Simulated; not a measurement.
Unnamed-code run on the (110) slab of NaI (cut from a parent of space group no. 225; 16 atoms in the cell): self-consistent single point.

Computed with PBE-D3BJ-ATM, PAW files (plane waves; the unnamed code).

```yaml
crystal:
  lattice:
    - [6.37229, 0.00000, 0.00000]
    - [0.00000, 9.01178, 0.00000]
    - [0.00000, 0.00000, 22.82780]
  atoms:
    - { symbol: Na, position: [0.00000, 0.62500, 0.45015] }
    - { symbol: Na, position: [0.50000, 0.37500, 0.35045] }
    - { symbol: Na, position: [0.50000, 0.87500, 0.35045] }
    - { symbol: Na, position: [0.00000, 0.12500, 0.45015] }
    - { symbol: Na, position: [0.00000, 0.12500, 0.64955] }
    - { symbol: Na, position: [0.50000, 0.87500, 0.54985] }
    - { symbol: Na, position: [0.50000, 0.37500, 0.54985] }
    - { symbol: Na, position: [0.00000, 0.62500, 0.64955] }
    - { symbol: I, position: [0.00000, 0.87500, 0.35045] }
    - { symbol: I, position: [0.50000, 0.12500, 0.45015] }
    - { symbol: I, position: [0.50000, 0.62500, 0.45015] }
    - { symbol: I, position: [0.00000, 0.37500, 0.35045] }
    - { symbol: I, position: [0.00000, 0.37500, 0.54985] }
    - { symbol: I, position: [0.50000, 0.62500, 0.64955] }
    - { symbol: I, position: [0.50000, 0.12500, 0.64955] }
    - { symbol: I, position: [0.00000, 0.87500, 0.54985] }
```

Reference input (self-consistent single point, DFT, PBE, plane waves, PAW files): kpoints.mp_grid.grid = 4 3 1; hamiltonian.xc = pbe; hamiltonian.pseudopotentials = {kind: paw} (the program's default PAW files); scf.occupations.method = methfessel_paxton; scf.occupations.width = 0.05 eV. This run's input differs from it in these lines:

```diff
@@ -27,2 +27,3 @@
   xc: pbe
+  dispersion: d3bjatm
   pseudopotentials: { paw: { folder: ./paw }, kind: paw }
```

Log, with long lists cut:

```
SCF iter   1: F=—  HF=-72018.787251 eV  |F-HF|=—  |Δ(HF+E_count)|=         —  Δρ=9.31e-3  dr2=4.59e0  ethr=2.21e-3  ⟨swp⟩=2.3  Hψ=5311  notcnv=0
all-band conjugate gradients solve this SCF's bands
preconditioner: auto → Resta (q_TF=auto, 2.007 Å⁻¹)
SCF iter   2: F=—  HF=-72017.418723 eV  |F-HF|=—  |Δ(HF+E_count)|=    1.37e0  S|Δr|=    0.00e0  Δρ=4.17e-3  dr2=6.95e-1  ethr=2.21e-3  ⟨swp⟩=3.3  Hψ=1919  notcnv=0  defer=94
   [... lines left out ...]
SCF iter   7: F=—  HF=-72017.334936 eV  |F-HF|=—  |Δ(HF+E_count)|=   6.60e-5  S|Δr|=    0.00e0  Δρ=9.56e-6  dr2=2.04e-6  ethr=6.30e-9  ⟨swp⟩=2.0  Hψ=1279  notcnv=0  defer=94
SCF iter   8: F=—  HF=-72017.334936 eV  |F-HF|=—  |Δ(HF+E_count)|=   1.95e-7  S|Δr|=    0.00e0  Δρ=2.43e-6  dr2=1.17e-7  ethr=9.81e-10  ⟨swp⟩=2.0  Hψ=1226  notcnv=0  defer=94
SCF iter   9: F=-72017.334936 eV  HF=-72017.334936 eV  |F-HF|=1.04e-8  |Δ(HF+E_count)|=   1.34e-7  S|Δr|=    0.00e0  Δρ=6.93e-7  dr2=1.63e-8  ethr=4.81e-11  ⟨swp⟩=20.3  Hψ=5024  notcnv=0
SCF 1 converged in 9 iterations: F = -72017.334936 eV  dr2 = 1.63e-8
Stability not checked (fill_not_monotonic)
Free energy (F): -72017.334936 eV
Internal energy: -72017.334936 eV  (E = F + TS)
E sigma→0 (E₀):  -72017.334936 eV
Fermi energy:    -0.082022 eV
--- Forces (eV/Å), atoms counted from 1 ---
  atom   1  Na    -0.00000000     0.00000000    -0.11737285
  atom   2  Na    -0.00000000    -0.00000000     0.28971034
  atom   3  Na    -0.00000000    -0.00000000     0.28971034
  atom   4  Na    -0.00000000     0.00000000    -0.11737285
  atom   5  Na     0.00000000     0.00000000    -0.28971034
   [... lines left out ...]
  atom  16  I      0.00000000     0.00000000     0.14216558
--- Stress (GPa, compression-positive) ---
       -0.632491       0.000000       0.000000
        0.000000       0.061185       0.000000
        0.000000       0.000000      -0.218535
  P = ⅓ Tr σ = -0.2633 GPa (-2.633 kbar)
  The stress holds the Pulay correction. Without it, at fixed plane waves, as pw.x and ABINIT print it: P = -0.2666 GPa
```

The run converged in 9 iterations. Against the reference run the largest force goes from 0.243 to 0.290 eV/Å and the gap on the mesh stays at 3.031 eV.

The starting cell comes from a database of computed structures (which also holds hypothetical and non-ambient phases and stackings), without a prior relaxation at this level. The slab is cut from that crystal, and its faces are unrelaxed. Its lattice was rescaled in the plane by a random factor within 2.5 % of one. Spin-orbit coupling is off. Spin polarisation is off, though cut faces can carry moments; a gap of a slab can lie between surface states.

Cost on one core of a shared machine: roughly 60 s.

Keys are those of the unnamed code.
